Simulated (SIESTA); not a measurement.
# Several settings converged on a (001) slab of TiSe2 (cut from a parent of space group no. 164; 3 atoms in the cell)

```xyz
3
Lattice="3.5294 0.0000 0.0000 -1.7647 3.0565 0.0000 0.0000 0.0000 17.0559" Properties=species:S:1:pos:R:3 pbc="T T T"
Ti     0.0000     0.0000     8.5279
Se     0.0000     2.0377    10.0559
Se     1.7647     1.0188     7.0000
```

Base method: GGA PBE, numerical atomic orbitals TZP, PseudoDojo PBE standard norm-conserving potentials (rewritten from UPF to PSML) run with SIESTA.

Base settings: XC.functional = GGA; XC.authors = PBE; potentials = PseudoDojo PBE standard; PAO.BasisSize = TZP; PAO.EnergyShift = 0.005 Ry; MeshCutoff = 300 Ry; kgrid.MonkhorstPack = 5 5 1; OccupationFunction = FD; ElectronicTemperature = 0.1 eV; MaxSCFIterations = 150.

Core times come from one kind of shared machine, to one figure; runs under 30 s give none. Ratios within a factor of 2 of each other are within the timing noise and show no trend in cost.

**The vacuum**

The mesh stays at the base's, so the ladder's end is converged at best in this setting alone.

Only quantities that move along the ladder and can be compared are tabulated; forces are left out, as grid noise moves with the cell. All steps have a single k-point along the surface normal. At the narrowest gaps the layers interact and the bands disperse along that direction, so those energies also carry a k-mesh error and are no measure of the binding between layers.

```csv
vacuum between outermost atoms (Å),free energy less the last step's (meV/atom)
3.0,-92.17
4.0,-31.90
5.0,-3.48
6.0,-0.13
7.0,-0.17
8.0,-0.04
10.0,0.14
12.0,-0.32
14.0,-0.41
17.0,-0.14
20.0,-0.06
25.0,-0.23
30.0,0.00
```

Smallest vacuum between outermost atoms (Å) that holds the free energy within 5 meV/atom of the last step, with all finer ones: 5.0; the step before is off by 32 meV/atom.

**The k-point mesh**

Only quantities that move along the ladder and can be compared are tabulated.

```csv
kgrid.MonkhorstPack,free energy less the last step's (meV/atom),largest difference of a force vector from the last step's (eV/Å),core time / last (rough)
2 2 1,414.73,0.365,–
3 3 1,75.93,0.171,–
4 4 1,23.61,0.136,–
5 5 1,7.31,0.053,–
6 6 1,0.96,0.015,–
7 7 1,-0.69,0.001,0.6
8 8 1,-0.99,0.004,0.5
9 9 1,-0.84,0.005,0.5
11 11 1,-0.37,0.003,0.5
13 13 1,-0.08,0.001,0.6
15 15 1,0.04,0.001,0.8
17 17 1,0.05,0.000,0.6
20 20 1,0.01,0.001,0.9
24 24 1,-0.01,0.000,0.6
28 28 1,0.00,0.000,1
```

Coarsest kgrid.MonkhorstPack that holds the forces within 0.02 eV/Å of the last step, with all finer ones: 6 6 1; the step before is off by 0.053 eV/Å.

Coarsest kgrid.MonkhorstPack that holds the free energy within 0.5 meV/atom of the last step, with all finer ones: 11 11 1; the step before is off by 0.84 meV/atom.

**The cutoff of the real-space grid**

The mesh stays at the base's, so the ladder's end is converged at best in this setting alone.

Only quantities that move along the ladder and can be compared are tabulated.

| MeshCutoff | free energy less the last step's (meV/atom) | largest difference of a force vector from the last step's (eV/Å) | core time / last (rough) |
|---|---|---|---|
| 150 Ry (156 Ry used) | -74.94 | 0.002 | – |
| 180 Ry (197 Ry used) | -24.41 | 0.015 | – |
| 210 Ry (214 Ry used) | -22.93 | 0.015 | – |
| 255 Ry (266 Ry used) | -18.29 | 0.001 | – |
| 300 Ry (303 Ry used) | -13.14 | 0.001 | – |
| 360 Ry (380 Ry used) | -6.16 | 0.001 | 0.7 |
| 450 Ry (473 Ry used) | -2.41 | 0.000 | 0.6 |
| 600 Ry (623 Ry used) | 0.00 | 0.000 | 1 |

State of the free energy at the end of the ladder: still drifting one way, by 6.2 meV/atom over the last two steps, so the last step is no safe reference.

Coarsest MeshCutoff that holds the forces within 0.005 eV/Å of the last step, with all finer ones: 255 Ry (266 Ry used); the step before is off by 0.015 eV/Å.

On the base run: the starting cell has typed, rounded lattice constants, without a prior relaxation at this level. The slab is cut from that crystal, and its faces are unrelaxed. Its lattice was rescaled by up to half a per cent. Spin polarisation is off, so a magnetic state, if there is one, cannot be reached. Values carry the incompleteness of an atom-centred basis. Without a gap this mesh is coarse (it stands for a supercell whose shortest in-plane vector is 18 Å).
